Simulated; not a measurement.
Run on NbRu (P4/mmm, 2 atoms in the cell): zone-centre phonon calculation.

Method: LDA (PW92), default PAW files made with PBE (plane waves).

```
CELL_PARAMETERS angstrom
      3.06874     0.00000     0.00000
      0.00000     3.06874     0.00000
      0.00000     0.00000     3.44215
ATOMIC_POSITIONS crystal
  Nb 0.00000 0.00000 0.00000
  Ru 0.50000 0.50000 0.50000
```

Reference input (self-consistent single point, DFT, LDA (PW92), plane waves, default PAW files made with PBE): basis.ecutwfc = 420 eV; kpoints.mp_grid.grid = 11 11 10; hamiltonian.xc = lda; hamiltonian.pseudopotentials = {kind: paw} (the program's default PAW files); scf.occupations.method = fermi_dirac; scf.occupations.width = 0.1 eV. This run's input differs from it in these lines:

Input:
```diff
@@ -12,3 +12,3 @@
   mp_grid:
-    grid: [11, 11, 10]
+    grid: [7, 7, 6]
 hamiltonian:
@@ -21,6 +21,4 @@
     width: 0.1
-output:
-  forces: true
-  eigenvalues: true
-  stress: true
+phonons:
+  method: dfpt
```

Log, with long lists cut:

```
SCF iter   1: F=—  HF=-10201.160622 eV  |F-HF|=—  |Δ(HF+E_count)|=         —  Δρ=7.52e-3  dr2=5.49e-3  ethr=1.77e-3  ⟨swp⟩=4.9  Hψ=4982  notcnv=0
all-band conjugate gradients solve this SCF's bands
preconditioner: auto → none
SCF iter   2: F=—  HF=-10201.160924 eV  |F-HF|=—  |Δ(HF+E_count)|=   3.02e-4  Δρ=4.20e-3  dr2=2.64e-3  ethr=1.89e-5  ⟨swp⟩=2.0  Hψ=2520  notcnv=0
   [... lines left out ...]
SCF iter   5: F=—  HF=-10201.160412 eV  |F-HF|=—  |Δ(HF+E_count)|=   1.02e-6  Δρ=1.59e-5  dr2=8.48e-8  ethr=1.22e-8  ⟨swp⟩=2.5  Hψ=2092  notcnv=0
SCF iter   6: F=—  HF=-10201.160413 eV  |F-HF|=—  |Δ(HF+E_count)|=   1.06e-6  Δρ=3.87e-6  dr2=2.84e-9  ethr=2.93e-10  ⟨swp⟩=2.1  Hψ=1891  notcnv=0
SCF iter   7: F=—  HF=-10201.160413 eV  |F-HF|=—  |Δ(HF+E_count)|=  7.59e-10  Δρ=6.94e-7  dr2=7.76e-11  ethr=9.80e-12  ⟨swp⟩=2.0  Hψ=2113  notcnv=0
SCF iter   8: F=-10201.160413 eV  HF=-10201.160413 eV  |F-HF|=0.00e0  |Δ(HF+E_count)|=  1.82e-12  Δρ=9.64e-8  dr2=8.91e-13  ethr=1.00e-12  ⟨swp⟩=5.0  Hψ=5004  notcnv=0
SCF 1 converged in 8 iterations: F = -10201.160413 eV  dr2 = 8.91e-13
DFPT response loops at Γ: preconditioner auto → Kerker (q_TF=auto, 2.678 Å⁻¹) (partly filled bands, converged f_vac=0.000) …
Free energy (F): -10201.160413 eV
Internal energy: -10201.090393 eV  (E = F + TS)
E sigma→0 (E₀):  -10201.125403 eV
Entropy (-TS):   -0.070020 eV (-35.010 meV/atom)
Fermi energy:    19.817242 eV
--- Phonons (Γ-DFPT): 4 representative perturbations + reference, on 64 of 294 k-points (Σ response iterations 14) ---
  k mesh reduced under 8 symmetry operations, with k and −k counted as one. Each operation leaves every solved displacement unchanged or reverses it
  ASR residual: 1.316e-3 → 0.000e0 eV/Å²; symmetrization residual: 3.355e-5 eV/Å²
  ASR residual per site (eV/Å²): 8.02e-4 1.32e-3
  Γ frequencies (cm⁻¹): 0.00 0.00 0.00 42.89 124.81 124.81
  non-analytic LO–TO correction: not included (Born effective charges unavailable; polar crystals: no LO–TO splitting at Γ)
```

The run converged in 8 iterations. 

Summary of the result:
* **Free energy E − TS (on the zero of these files)**: -10201.1604 eV
* **Fermi level (on the code's own zero)**: 19.82 eV
* **Zone-centre frequencies (cm⁻¹; negative means imaginary)**: 0, 0, 0, 43, 125, 125

The starting cell comes from a database of computed structures (which also holds hypothetical and non-ambient phases and stackings), without a prior relaxation at this level. LDA finds it stretched (a pressure of about −15 GPa on the reference mesh), so the frequencies aren't those of the LDA equilibrium cell. They also stand on a 7 × 7 × 6 mesh, coarse for a metal, and aren't shown to be converged with it; the soft mode at 43 cm⁻¹ is the least certain. Its lattice was rescaled by up to half a per cent. Spin polarisation is off.
